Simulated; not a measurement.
Start from Ir in the fcc (Cu type) structure (space group Fm-3m, No. 225; a = 3.872 Å; relaxed with 0.1 eV smearing). Axes: x, y, z lie along the cube axes.

Calculations: DFT with PBE, PAW potentials and a 420 eV plane-wave cutoff, scalar-relativistic without spin-orbit coupling.

Base values:

| Property | Result |
|---|---|
| Volume per atom | 14.51 Å³ |
| Pressure | 0.0 GPa |

Modification: biaxial strain −3.50 %, plane normal [110], relaxed out of plane (Cartesian); in-plane vectors clamped, the third vector and the atoms free.

What does the calculation give for the energy relative to the base after the change?

The energy goes up by 89 meV/atom.

Estimate the effect on the volume per atom.

The volume per atom drops by 0.645 Å³, from 14.51 Å³ to 13.86 Å³.

How does this affect the pressure?

The pressure (mean of the normal stresses, compression positive) goes from zero to 19.4 GPa.

Stability against distortions was not tested. The final runs are not spin-polarised.
